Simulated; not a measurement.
We look at the energy of one spin order of Cr2O3 (corundum, R-3c) over another. The value is E(A) − E(B), in meV per atom.

A: Cr2O3 (corundum, R-3c), 10 atoms in the cell; spin state with PBE: moments up on 2 and down on 2 atoms, net moment 0.0 μB a cell, k-point mesh 8×8×8 on the run's own vectors.
```yaml
crystal:
  lattice:
    - [-2.51768, 4.36075, 0.00000]
    - [-5.03536, 0.00000, 0.00000]
    - [-2.51768, 1.45358, 4.46213]
  atoms:
    - { symbol: Cr, position: [0.34646, 0.34646, 0.96062] }
    - { symbol: Cr, position: [0.65354, 0.65354, 0.03938] }
    - { symbol: Cr, position: [0.15354, 0.15354, 0.53938] }
    - { symbol: Cr, position: [0.84646, 0.84646, 0.46062] }
    - { symbol: O, position: [0.25000, 0.55713, 0.25000] }
    - { symbol: O, position: [0.75000, 0.44287, 0.75000] }
    - { symbol: O, position: [0.55713, 0.94287, 0.25000] }
    - { symbol: O, position: [0.44287, 0.05713, 0.75000] }
    - { symbol: O, position: [0.94287, 0.25000, 0.25000] }
    - { symbol: O, position: [0.05713, 0.75000, 0.75000] }
```
Directions of the spins with PBE, in the order of the atoms (0 for none): - - + + 0 0 0 0 0 0.

B: Cr2O3 (corundum, R-3c), 10 atoms in the cell; spin state with PBE: moments up on 2 and down on 2 atoms, net moment 0.0 μB a cell, k-point mesh 8×8×8 on the run's own vectors.
```yaml
crystal:
  lattice:
    - [-2.46910, 4.27660, 0.00000]
    - [-4.93819, 0.00000, 0.00000]
    - [-2.46910, 1.42553, 4.60164]
  atoms:
    - { symbol: Cr, position: [0.34525, 0.34525, 0.96424] }
    - { symbol: Cr, position: [0.65475, 0.65475, 0.03576] }
    - { symbol: Cr, position: [0.15475, 0.15475, 0.53576] }
    - { symbol: Cr, position: [0.84525, 0.84525, 0.46424] }
    - { symbol: O, position: [0.25000, 0.56146, 0.25000] }
    - { symbol: O, position: [0.75000, 0.43854, 0.75000] }
    - { symbol: O, position: [0.56146, 0.93854, 0.25000] }
    - { symbol: O, position: [0.43854, 0.06146, 0.75000] }
    - { symbol: O, position: [0.93854, 0.25000, 0.25000] }
    - { symbol: O, position: [0.06146, 0.75000, 0.75000] }
```
Directions of the spins with PBE, in the order of the atoms (0 for none): - + + - 0 0 0 0 0 0.

Computed with an electronic-structure code (plane waves, PAW), the program's default PAW set, cutoff 420 eV, 500 eV for r2SCAN. The structures are at rest with PBE; other levels are single points on them. HSE06 runs on coarser k-point meshes, mended by the PBE difference between the two meshes. Neutral cells; Fermi-Dirac smearing of at most 0.05 eV in the solids, energies taken to zero width. The lattices are those relaxed with PBE, so at other levels the solids can be strained, which adds to the spread. A dispersion term (D3(BJ), or D4 for r2SCAN) was computed beside these levels and is taken off wherever the name lacks it. No zero-point or thermal terms. No structure search was made; lower ones may exist. The d electrons get no Hubbard U. Spin states are those reached from the starting moments, not proven ground states.

Problem. What is the computed value (PBE)?

Solution. 45 meV/atom for A less B, so B (- + + - on the Cr atoms) lies below A (- - + +). Both are antiferromagnetic orders, each in its own relaxed cell.

Problem. How does the value move with the functional?

Solution. 
```csv
Method,value (meV/atom),less PBE
r2SCAN,27,-18
HSE06,22,-23
```

The levels shown span 23 meV/atom, from HSE06 (22) to PBE (45).

The program is a first-principles code.
